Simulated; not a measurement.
Worked sum: formation energy of TaAl (CsCl type, Pm-3m) from the elements

We look at the formation energy of TaAl (CsCl type, Pm-3m) from the elements. Reaction: Al (fcc) + Ta (bcc) → TaAl (CsCl type). The sign is products less reactants. The value is per atom of the solid.

TaAl (CsCl type, Pm-3m), 2 atoms in the cell; this is a structure built by hand that this text hasn't matched to a measured one. Conventional cell: a = b = c = 3.226 Å, α = β = γ = 90.00°.

Method: PAW, neutral cells at 0 K with nuclei at rest, on structures from PBE. The program runs with its default PAW set. A dispersion term (D3(BJ), or D4 for r2SCAN) was computed beside these levels and is taken off wherever the name lacks it. Spin-orbit coupling is left out.

Total energies of the cells in eV, at zero smearing width. They compare only within one column; the weights balance every element.

```tsv
cell	atoms	weight	PBE
TaAl (CsCl type)	2	+1	-10469.57771
Al (fcc)	1	−1	-537.50370
Ta (bcc)	1	−1	-9932.25093
```

PBE: (-10469.57771) − (-537.50370) − (-9932.25093) = 0.177 eV; dividing by 2 atoms gives 0.09 eV/atom.

What follows from the PBE value: A formula unit of TaAl has 2 atoms, so it forms with 0.0885 × 2 = 0.177 eV, or 17.1 kJ/mol at 96.485 kJ/mol per eV.
